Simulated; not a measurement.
## LaTaO₄ (Cmc2₁, No. 36, 12 atoms in the cell; start mp-3998)

These are HSE06+SOC (plane waves, PAW) values and carry that method's errors.

Settings: plane-wave cutoff 460 eV, 6×6×4 k mesh (along the axes of the cell as run), Fermi–Dirac smearing 0.01 eV, PAW data made under PBE.

Cell (relaxed with PBEsol):

```cif
data_La2O8Ta2
_chemical_formula_sum 'La2 Ta2 O8'
_space_group_name_H-M_alt 'P 1'
_space_group_IT_number 1
_cell_length_a 7.59145
_cell_length_b 7.59145
_cell_length_c 5.60265
_cell_angle_alpha 90.000
_cell_angle_beta 90.000
_cell_angle_gamma 149.912
loop_
_space_group_symop_operation_xyz
  'x, y, z'
loop_
_atom_site_label
_atom_site_type_symbol
_atom_site_fract_x
_atom_site_fract_y
_atom_site_fract_z
_atom_site_occupancy
La1 La 0.82733 0.17267 0.16729 1
La2 La 0.17267 0.82733 0.66729 1
Ta1 Ta 0.58549 0.41451 0.21657 1
Ta2 Ta 0.41451 0.58549 0.71657 1
O1 O 0.91244 0.08756 0.75044 1
O2 O 0.08756 0.91244 0.25044 1
O3 O 0.46895 0.53105 0.06009 1
O4 O 0.53105 0.46895 0.56009 1
O5 O 0.69965 0.30035 0.42457 1
O6 O 0.30035 0.69965 0.92457 1
O7 O 0.66467 0.33533 0.94765 1
O8 O 0.33533 0.66467 0.44765 1
```

| Property | Result |
|---|---|
| band gap | 4.92 eV (indirect) |
| smallest direct gap on the k points sampled | 4.97 eV |

Note: cell and atoms aren't relaxed at this level (largest force component 0.33 eV/Å, pressure 1.0 GPa).

The computed numbers hold no vibrational or temperature effects.

A start named mp-… is a Materials Project structure, which need not be a measured phase.

The program is a quantum-chemistry and plane-wave code.
